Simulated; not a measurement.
**How far PBE and r2SCAN part for SrTiO3, isotropic strain −5.78 %**

The parent structure is SrTiO3 in the cubic perovskite structure (space group Pm-3m, No. 221; a = 3.936 Å).

(Cell as relaxed with PBE.)

Levels (PAW): PBE (420 eV, no SOC); r2SCAN (500 eV, spin-orbit coupling left out).

Each level relaxes its own structure.

| base | PBE | r2SCAN |
|---|---|---|
| volume per atom | 12.20 Å³ | 11.93 Å³ |
| lattice parameter a | 7.439 bohr | 7.383 bohr |
| band gap | 1.84 eV | 2.26 eV |

The change: every lattice vector is shortened by 5.78 %, atoms relaxed at fixed cell.

```json
[
 {"quantity": "energy relative to the base (free energy F)", "PBE": "+0.239 eV/atom", "r2SCAN": "[?]"},
 {"quantity": "band gap", "PBE": "2.16 eV", "r2SCAN": "[?]"},
 {"quantity": "shift of the gap caused by the change", "PBE": "+0.31 eV", "r2SCAN": "[?]"}
]
```

### Question
Given the PBE results, estimate those of r2SCAN.

### Answer

- energy relative to the base (free energy F), r2SCAN: +0.259 eV/atom
- band gap, r2SCAN: 2.63 eV
- shift of the gap caused by the change, r2SCAN: +0.37 eV

PBE's energy relative to the base lies 0.0202 eV/atom below r2SCAN's; PBE's band gap lies 0.47 eV below r2SCAN's; PBE's shift of the gap caused by the change lies 0.053 eV below r2SCAN's. Neither level is exact; r2SCAN is the comparison here, not a measurement.

Stability against distortions was not tested. The final runs are not spin-polarised. Many cubic perovskites are stable only at high temperature; tilts and polar distortions were not tested.
